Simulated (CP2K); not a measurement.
Worked example: relaxation of the atoms of CdI2 (P1, 9 atoms in the cell) in CP2K.

Method of the run: CP2K with PBE, GPW, DZVP-MOLOPT-SR-GTH basis, GTH-PBE potentials (GTH_POTENTIALS).

The change in words: atoms moved at random; EPS_SCF: 1e-06 → 1e-07; EXTRAPOLATION: default → USE_GUESS; MAX_FORCE: default → 0.0019; RMS_FORCE: default → 0.0013. Reference geometry:
```
CdI2
1.0
    4.37533     0.00000     0.00000
   -2.18767     3.78915     0.00000
    0.00000     0.00000    22.28816
Cd I
3 6
Direct
  0.66667   0.33333   0.33312
  0.33333   0.66667   0.66688
  0.00000   0.00000   0.00000
  0.33333   0.66667   0.07887
  0.66667   0.33333   0.92113
  0.33333   0.66667   0.41170
  0.66667   0.33333   0.58830
  0.00000   0.00000   0.25440
  0.00000   0.00000   0.74560
```

Reference input (self-consistent single point, DFT PBE, GPW, DZVP-MOLOPT-SR-GTH basis, GTH-PBE potentials (GTH_POTENTIALS)): CUTOFF = 500 Ry; REL_CUTOFF = 50 Ry; KPOINTS/SCHEME = MONKHORST-PACK 5 5 1; XC_FUNCTIONAL = PBE; Cd/BASIS_SET = DZVP-MOLOPT-SR-GTH-q12; Cd/POTENTIAL = GTH-PBE-q12; I/BASIS_SET = DZVP-MOLOPT-SR-GTH-q7; I/POTENTIAL = GTH-PBE-q7; METHOD = GPW; EPS_DEFAULT = 1e-10; NGRIDS = 5; SCF_GUESS = ATOMIC. This run's input differs from it in these lines:

```diff
@@ -2,3 +2,3 @@
   PROJECT scf
-  RUN_TYPE ENERGY_FORCE
+  RUN_TYPE GEO_OPT
   PRINT_LEVEL MEDIUM
@@ -14,2 +14,3 @@
       EPS_DEFAULT 1E-10
+      EXTRAPOLATION USE_GUESS
     &END QS
@@ -22,3 +23,3 @@
       SCF_GUESS ATOMIC
-      EPS_SCF 1E-6
+      EPS_SCF 1E-7
       MAX_SCF 100
@@ -64,11 +65,11 @@
     &COORD
-      Cd       2.18766819     1.26304807     7.42463053
-      Cd      -0.00000219     2.52609993    14.86352547
-      Cd       0.00000000     0.00000000     0.00000000
-      I       -0.00000219     2.52609993     1.75786686
-      I        2.18766819     1.26304807    20.53028914
-      I       -0.00000219     2.52609993     9.17603383
-      I        2.18766819     1.26304807    13.11212217
-      I        0.00000000     0.00000000     5.67010689
-      I        0.00000000     0.00000000    16.61804911
+      Cd       2.18330161     1.27310447     7.44923665
+      Cd      -0.00110696     2.51904833    14.84687622
+      Cd       0.01037391     0.01098095     0.02389290
+      I       -0.00987512     2.51298569     1.75017745
+      I        2.21351109     1.25001719    20.54069771
+      I       -0.00668332     2.55920950     9.18035773
+      I        2.20758907     1.25082428    13.10285030
+      I        0.00959948    -0.00399376     5.64434178
+      I       -0.04370957    -0.00472886    16.61421555
     &END COORD
@@ -90,2 +91,18 @@
 &END FORCE_EVAL
+&MOTION
+  &GEO_OPT
+    OPTIMIZER BFGS
+    MAX_ITER 60
+    MAX_FORCE 0.0019
+    RMS_FORCE 0.0013
+  &END GEO_OPT
+  &PRINT
+    &CELL ON
+    &END CELL
+    &RESTART OFF
+    &END RESTART
+    &RESTART_HISTORY OFF
+    &END RESTART_HISTORY
+  &END PRINT
+&END MOTION
```

Output (repeated stretches shortened):

```
 SCF WAVEFUNCTION OPTIMIZATION

  Step     Update method      Time    Convergence         Total energy    Change
     1 NoMix/Diag. 0.20E+00      -     1.66755167      -207.3619521552 -2.07E+02
     2 Broy./Diag. 0.20E+00      -     0.05698575      -207.3678928828 -5.94E-03
     3 Broy./Diag. 0.20E+00      -     0.12973762      -207.3339641073  3.39E-02
     4 Broy./Diag. 0.20E+00      -     0.00408781      -207.3017069039  3.23E-02
     5 Broy./Diag. 0.20E+00      -     0.00682204      -207.2503062743  5.14E-02
     6 Broy./Diag. 0.20E+00      -     0.00084243      -207.2306036273  1.97E-02
   [... 9 lines left out ...]
    16 Broy./Diag. 0.20E+00      -     0.00000326      -207.2108903120 -3.11E-05
    17 Broy./Diag. 0.20E+00      -     0.00000033      -207.2108951472 -4.84E-06
    18 Broy./Diag. 0.20E+00      -     0.00000088      -207.2108903812  4.77E-06
    19 Broy./Diag. 0.20E+00      -     0.00000005      -207.2108874529  2.93E-06
  *** SCF run converged in    19 steps ***

  Overlap energy of the core charge distribution:               0.00000000003594
  Self energy of the core charge distribution:               -369.67240212913208
  Core Hamiltonian energy:                                    101.91534790665970
  Hartree energy:                                              93.93637650455933
  Exchange-correlation energy:                                -33.39020973500833

  Total energy:                                              -207.21088745288546

                     Mulliken Population Analysis

 #  Atom  Element  Kind  Atomic population                           Net charge
       1     Cd       1         11.983829                              0.016171
       2     Cd       1         11.986772                              0.013228
   [... lines left out ...]
  Total energy:                                              -207.21157908426733
  Total energy:                                              -207.21187284051618
 ***                    GEOMETRY OPTIMIZATION COMPLETED                      ***
  Total energy:                                              -207.21187284051618
   [... lines left out ...]
       7     I        2          7.002636                             -0.002636
       8     I        2          7.000335                             -0.000335
       9     I        2          7.000170                             -0.000170
 # Total charge                             78.000000                  0.000000

 ENERGY| Total FORCE_EVAL ( QS ) energy [hartree]           -207.211872840516179
```

The run converged. 

Summary of the result:
Free energy E − TS: -5638.5223 eV
Top of the valence band (on the code's own zero): 0.96 eV
Gap on the k-point mesh: 2.45 eV
Pressure: -0.07 GPa
Largest force (vector length): 0.004 eV/Å
Relaxation steps: 10

The starting cell comes from a database of computed structures (which also holds hypothetical and non-ambient phases and stackings), without a prior relaxation at this level. Its lattice was rescaled by a random factor within 2.5 % of one. For this run, on top of that: atoms moved at random. Spin-orbit coupling is off. Values carry the incompleteness of an atom-centred basis.

Cost on one core of a shared machine: roughly 8 min.
